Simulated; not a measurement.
## A computed series for TiCr2: response to strain

Consider TiCr2 in the cubic Laves (MgCu2 type) structure (space group Fd-3m, No. 227; a = 6.779 Å; non-magnetic; a cell from a computed database, its experimental status unchecked). Axes: x, y, z lie along the cube axes.

Strains are applied to the cell and any free atomic positions relax; under stress the whole cell relaxes.

Level of theory: PBEsol, no spin-orbit coupling.

Notes on the quantities. energy relative to the base: free energy F.

| case | volume per atom | energy relative to the base | space group |
|---|---|---|---|
| base | 12.98 Å³ | 0 meV/atom | Fd-3m (No. 227) |
| isotropic strain −2.16 % | 12.16 Å³ | … | Fd-3m (No. 227) |
| uniaxial strain ε_zz = −0.29 % | 12.94 Å³ | +0.1 meV/atom | I4_1/amd (No. 141) |
| uniaxial stress, 1 GPa compression along x | 12.96 Å³ | +0.2 meV/atom | I4_1/amd (No. 141) |

Problem. Complete the table.

Solution. 
- isotropic strain −2.16 %, energy relative to the base: +39 meV/atom

Without a gap, meshes like the base's 12×12×12 leave anisotropic stresses uncertain by several tenths of a GPa, and small strain energies with them. Beyond what the load breaks, stability against distortions was not tested. Starting moments died away, wholly or in part, for the base; another magnetic solution may exist. All final runs are without spin polarisation.
